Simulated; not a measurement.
BGe2P (model structure, started from the BC2N type, R3m, No. 160, 4 atoms in the cell): band gap by level of theory

No measured value is used here.

| level (code) | value (eV) |
|---|---|
| LDA | 0.00 |
| PBE | 0.00 |
| PBE+SOC | 0.00 |
| PBEsol | 0.00 |
| PBEsol+SOC | 0.00 |
| r²SCAN | 0.00 |
| r²SCAN+SOC | 0.00 |
| HSE06 | 0.03 (indirect) |

Computed values are for a static lattice. Levels without +SOC have no spin–orbit coupling; where heavier elements are present it shifts gaps, mostly down, and can invert bands. A gap of zero means that the bands touch or overlap; how far they overlap is not shown.  HSE06: PBE has no gap here, and a hybrid on a coarse mesh can open a false one. Values are at the PBEsol cell. Cutoffs and k meshes differ between the levels. The program's density-functional and Hartree–Fock values are scalar-relativistic unless marked +SOC, with PAW data made under PBE.

A model structure was made by putting elements into a prototype or built by hand; it is no filed structure, need not be a known phase, and can be a saddle point held by its symmetry.

The program is a code for electronic structure.
